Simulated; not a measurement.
Start of a relaxation of Co, three planes-slab on fcc Ir, six planes-slab (a run towards one local minimum of the spacing) (facing atoms over hollows or bridges; layers strained to one cell; started ferromagnetic):

```yaml
crystal:
  lattice:
    - [2.69386, 0.00000, 0.00000]
    - [-1.34693, 2.33295, 0.00000]
    - [0.00000, 0.00000, 35.35400]
  atoms:
    - { symbol: Ir, position: [0.33333, 0.66667, 0.25457] }
    - { symbol: Ir, position: [0.66667, 0.33333, 0.31739] }
    - { symbol: Ir, position: [0.00000, 0.00000, 0.38021] }
    - { symbol: Ir, position: [0.33333, 0.66667, 0.44302] }
    - { symbol: Ir, position: [0.66667, 0.33333, 0.50584] }
    - { symbol: Ir, position: [0.00000, 0.00000, 0.56866] }
    - { symbol: Co, position: [0.66667, 0.33333, 0.63230], spin: 1.7 }
    - { symbol: Co, position: [0.33333, 0.66667, 0.68887], spin: 1.7 }
    - { symbol: Co, position: [0.66667, 0.33333, 0.74544], spin: 1.7 }
```

All values below come from PBE+D3(BJ) (plane waves to 420 eV, PAW). No spin–orbit coupling; the geometry lies near a switch of the D3 term's coordination numbers. Its k-point mesh 18×18×1, Fermi–Dirac width 0.05 eV. A dipole correction is on.

Held fixed: the whole cell; x and y of atoms 8, 9 are held; free forces relaxed under 0.012 eV/Å.

**Question.** What does it relax into, and how much energy is released?

**Answer.** The energy falls by 0.220 eV, and the end has space group P3m1, which the start had and the run cannot lower; the largest move of an atom within the cell is 0.288 Å (Co9).

```yaml
crystal:
  lattice:
    - [2.69386, 0.00000, 0.00000]
    - [-1.34693, 2.33295, 0.00000]
    - [0.00000, 0.00000, 35.35400]
  atoms:
    - { symbol: Ir, position: [0.33333, 0.66667, 0.25757] }
    - { symbol: Ir, position: [0.66667, 0.33333, 0.31965] }
    - { symbol: Ir, position: [0.00000, 0.00000, 0.38233] }
    - { symbol: Ir, position: [0.33333, 0.66667, 0.44553] }
    - { symbol: Ir, position: [0.66667, 0.33333, 0.50845] }
    - { symbol: Ir, position: [0.00000, 0.00000, 0.57152] }
    - { symbol: Co, position: [0.66667, 0.33333, 0.62989], spin: 1.7 }
    - { symbol: Co, position: [0.33333, 0.66667, 0.68407], spin: 1.7 }
    - { symbol: Co, position: [0.66667, 0.33333, 0.73728], spin: 1.7 }
```
